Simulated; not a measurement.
## KF, response to strain

The reference is KF in the rock salt structure (space group Fm-3m, No. 225; a = 5.421 Å). Axes: x, y, z lie along the cube axes.

Strains are applied to the cell and any free atomic positions relax; under biaxial strain the out-of-plane vector relaxes too.

Level of theory: PBE (plane waves to 420 eV, PAW, no spin-orbit coupling).

Notes on the quantities. energy relative to the base: free energy F.

```json
[
 {"change": "base", "volume per atom": "19.91 Å³", "band gap": "5.96 eV", "energy relative to the base": "0 meV/atom"},
 {"change": "biaxial strain −2.50 %, plane normal [111], relaxed out of plane", "volume per atom": "19.32 Å³", "band gap": "6.09 eV", "energy relative to the base": "+4.1 meV/atom"},
 {"change": "biaxial strain −2.08 %, plane normal [111], relaxed out of plane", "volume per atom": "19.42 Å³", "band gap": "6.07 eV", "energy relative to the base": "+2.8 meV/atom"},
 {"change": "biaxial strain −1.67 %, plane normal [111], relaxed out of plane", "volume per atom": "(withheld)", "band gap": "(withheld)", "energy relative to the base": "(withheld)"},
 {"change": "biaxial strain −1.25 %, plane normal [111], relaxed out of plane", "volume per atom": "19.62 Å³", "band gap": "6.03 eV", "energy relative to the base": "+1.0 meV/atom"},
 {"change": "biaxial strain −0.83 %, plane normal [111], relaxed out of plane", "volume per atom": "19.72 Å³", "band gap": "6.00 eV", "energy relative to the base": "+0.4 meV/atom"},
 {"change": "biaxial strain −0.42 %, plane normal [111], relaxed out of plane", "volume per atom": "19.81 Å³", "band gap": "5.98 eV", "energy relative to the base": "+0.1 meV/atom"},
 {"change": "biaxial strain +0.83 %, plane normal [111], relaxed out of plane", "volume per atom": "20.10 Å³", "band gap": "5.90 eV", "energy relative to the base": "+0.4 meV/atom"},
 {"change": "biaxial strain +2.08 %, plane normal [111], relaxed out of plane", "volume per atom": "20.38 Å³", "band gap": "5.81 eV", "energy relative to the base": "+2.6 meV/atom"},
 {"change": "biaxial strain +2.50 %, plane normal [111], relaxed out of plane", "volume per atom": "20.48 Å³", "band gap": "5.79 eV", "energy relative to the base": "+3.7 meV/atom"}
]
```

### Question
Fill in the withheld entries from the trend.

### Answer

- biaxial strain −1.67 %, plane normal [111], relaxed out of plane, volume per atom: 19.52 Å³
- biaxial strain −1.67 %, plane normal [111], relaxed out of plane, band gap: 6.05 eV
- biaxial strain −1.67 %, plane normal [111], relaxed out of plane, energy relative to the base: +1.8 meV/atom

Stability against distortions was not tested.

The program is a code for electronic structure.
